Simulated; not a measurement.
## Ti2N, response to strain

Consider Ti2N in the anti-anatase structure (space group I4_1/amd, No. 141; a = 4.106 Å, c = 8.773 Å). Axes: x, y, z lie along a, b, c of the conventional cell.

Strains are applied to the cell and any free atomic positions relax; under biaxial strain the out-of-plane vector relaxes too; under stress the whole cell relaxes.

Calculations: PBEsol (PAW, no spin-orbit coupling).

Notes on the quantities. pressure: mean of the normal stresses, compression positive; energy relative to the base: free energy F.

```json
[
 {"case": "base", "pressure": "0.0 GPa", "energy relative to the base": "0 meV/atom", "shortest interatomic distance": "2.030 Å", "space group": "I4_1/amd (No. 141)"},
 {"case": "biaxial strain −0.76 %, plane normal [001], relaxed out of plane", "pressure": "2.6 GPa", "energy relative to the base": "+2.2 meV/atom", "shortest interatomic distance": "2.035 Å", "space group": "I4_1/amd (No. 141)"},
 {"case": "biaxial strain +3.93 %, plane normal [001], relaxed out of plane", "pressure": "-9.9 GPa", "energy relative to the base": "+50 meV/atom", "shortest interatomic distance": "2.001 Å", "space group": "I4_1/amd (No. 141)"},
 {"case": "uniaxial strain ε_yy = +1.00 %", "pressure": "-2.0 GPa", "energy relative to the base": "+1.5 meV/atom", "shortest interatomic distance": "2.029 Å", "space group": "Imma (No. 74)"},
 {"case": "uniaxial stress, 1 GPa tension along x", "pressure": "–", "energy relative to the base": "+0.1 meV/atom", "shortest interatomic distance": "2.029 Å", "space group": "Imma (No. 74)"}
]
```

Without a gap, meshes like the base's 16×16×16 leave anisotropic stresses uncertain by several tenths of a GPa, and small strain energies with them. Beyond what the load breaks, stability against distortions was not tested. All final runs are without spin polarisation.
